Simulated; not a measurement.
A periodic model of amorphous Al26O41H4 on silicon (001): the first 36 atoms (Si36) started as the crystal, and the film has two interfaces. The film was packed at random, melted and quenched on the CHGNet potential while the crystal's atoms were held, annealed with the faces free, and all was then relaxed with DFT. O atoms were pushed apart under 1.9 Å during the dynamics, to hinder bonds among them. The hot cell started wider than the set density and was brought back towards it in steps. It is the lowest in DFT energy of 4 quenches. It is a model cell: composition and starting density were chosen by hand. No dispersion term was used. The lateral cell is the crystal's; c was relaxed. The relaxation (PBE, scalar-relativistic without spin-orbit coupling (plane waves to 420 eV, PAW)) ran on a 2×2×1 Γ-centred mesh; on a 3×3×1 Γ-centred mesh force components of up to 0.11 eV/Å and stress components of up to 3.0 GPa stay. No test for moments was completed at PBE. It is one small, fast-quenched sample.

```xyz
107
Lattice="7.7358 0.0000 0.0000 0.0000 7.7358 0.0000 0.0000 0.0000 26.1475" Properties=species:S:1:pos:R:3 pbc="T T T"
Si     1.4619     0.9974    26.1214
Si     2.2261     3.9307    25.6971
Si     6.2154     2.0971     0.7135
Si     6.0270     5.9952     0.2958
Si     1.9790     7.3876     1.8299
Si     2.0465     4.9140     1.7116
Si     5.9026     0.0719     1.8119
Si     5.9972     4.1841     1.8337
Si     0.1061     0.1868     3.1845
Si     0.2089     4.2096     3.1557
Si     3.9196     0.2692     3.0690
Si     3.9706     4.2663     3.0606
Si     0.1781     2.1962     4.4281
Si     0.1501     6.0760     4.6156
Si     3.9531     2.2626     4.3810
Si     3.9926     6.1506     4.5081
Si     2.0761     2.1800     5.8321
Si     2.1154     6.1215     5.9538
Si     5.9422     2.2480     5.7429
Si     5.9123     6.1572     5.8375
Si     2.1283     0.3402     7.3459
Si     2.0975     4.1034     7.1884
Si     5.9631     0.3350     7.1913
Si     5.9626     4.2109     7.0811
Si     0.1184     0.3982     8.6327
Si     0.1397     4.2933     8.4671
Si     4.1171     0.2849     8.6847
Si     4.0846     4.0020     8.4576
Si     7.2546     2.4223     9.7003
Si     0.0698     6.1738     9.9729
Si     4.8917     2.2613     9.8390
Si     4.1116     5.8990     9.7832
Si     2.0964     1.0950    12.0356
Si     2.1602     5.9111    11.1275
Si     6.3230     3.2427    11.7147
Si     5.8956     5.5158    11.2696
Al     6.3898     1.1932    16.9504
Al     3.3525     1.4582    14.7985
Al     3.5838     6.1393    15.6473
Al     0.1601     1.2061    19.3982
Al     6.2012     5.4964    17.3170
Al     4.1496     3.2441    16.9371
Al     7.0060     6.2700    20.4117
Al     2.4923     6.9617    20.2953
Al     5.6409     5.6180    23.1114
Al     4.6101     1.4758    19.3418
Al     0.2779     6.1931    24.9749
Al     1.9553     0.5436    17.3218
Al     4.4582     6.8228    13.0749
Al     4.5154     2.7544    23.9166
Al     2.3967     3.7285    19.1848
Al     7.0058     0.5108    22.7020
Al     2.8576     3.8645    13.7463
Al     4.9076     4.5169    20.0882
Al     1.6715     1.8274    21.9769
Al     3.7621     6.0705    25.2109
Al     7.1224     0.2669    13.5719
Al     1.0019     3.0962    16.2999
Al     3.8717     0.3803    22.3965
Al     7.2442     3.0092    24.4177
Al     0.4099     6.0878    15.7907
Al     0.1819     4.6151    13.2394
O      3.8602     3.0964    15.1431
O      4.1184     7.6371    14.8529
O      2.4888     2.2477    25.7334
O      1.3733     7.5947    19.0148
O      5.6371     2.3126    25.2948
O      2.9301     2.0672    13.0959
O      1.3906     2.5117    20.2505
O      6.2038     0.9603    18.7816
O      2.2731     3.7236    17.4102
O      0.7885     4.3123    24.7714
O      0.6020     0.8942    12.5059
O      3.1841     2.1440    22.8257
O      6.8598     7.0511    16.6885
O      3.0851     5.2174    20.0473
O      7.7108     6.2742    14.0642
O      5.4023     1.1861    22.9816
O      3.5577     4.1913    24.6971
O      7.5345     4.5659    16.5756
O      5.3862     2.8530    20.7283
O      3.7203     5.4031    13.9980
O      3.5487     1.0509    17.8974
O      2.0051     6.6152    16.3716
O      5.6077     0.3416    12.7671
O      4.5763     5.1491    16.7451
O      4.0474     0.2299    20.5349
O      4.1650     3.2823    18.8769
O      0.0764     2.0359     0.0090
O      1.2349     3.9270    14.6079
O      1.8257     4.6850    12.2660
O      2.8138     7.2778    12.1397
O      7.2819     0.2586    20.9502
O      1.8572     1.4776    15.7253
O      0.4180     1.7823    17.5951
O      1.1825     7.7272    24.8706
O      4.1663     6.5920    23.4571
O      5.6363     5.5957    21.3674
O      2.0539     0.0462    21.8872
O      7.1129     6.5910    23.4080
O      6.1585     5.4087    19.0530
O      5.9289     3.9143    23.4897
O      0.2477     1.9900    23.0773
H      7.0669     1.1524    14.9836
H      5.7221     2.6476    21.6168
H      2.2422     1.6131    10.6619
H      0.6913     5.5328    20.6237
```

Bonds are counted up to Si-Si 2.60 Å, Si-Al 2.55 Å, Si-O 1.96 Å, Si-H 1.70 Å, Al-Al 2.66 Å, Al-O 2.24 Å, Al-H 1.82 Å, O-O 1.58 Å, O-H 1.16 Å, H-H 0.90 Å. Two cations that share two anions don't count as bonded, nor two that share one unless they lie closer than Si-Si 2.38 Å, Si-Al 2.48 Å, Al-Al 2.59 Å. Bonds from atoms of the crystal to atoms of the film: 13 Si-O, 1 Si-Al, 1 Si-H.

At PBE the highest filled and lowest empty level of the cell lie 0.31 eV apart on a 3×3×1 Γ-centred mesh and 0.40 eV at the zone centre alone. Single points at the zone centre follow on the same geometry (r2SCAN at 500 eV). Shares are charges in the atoms' smoothed Voronoi cells, summed over 1 Å slices within the crystal's planes.

What gap do r2SCAN give at the zone centre, and where do the two edge levels lie?


| functional | gap at the zone centre (eV) | share of the highest filled level in the crystal's slices | share of the lowest empty level there |
|---|---|---|---|
| PBE | 0.40 | 0.78 | 0.86 |
| r2SCAN | 0.47 | 0.78 | 0.86 |
At r2SCAN the highest filled level lies in the crystal and the lowest empty one in the crystal. With both there, this is a gap of the thin crystal layer with its faces, not of the bulk crystal.
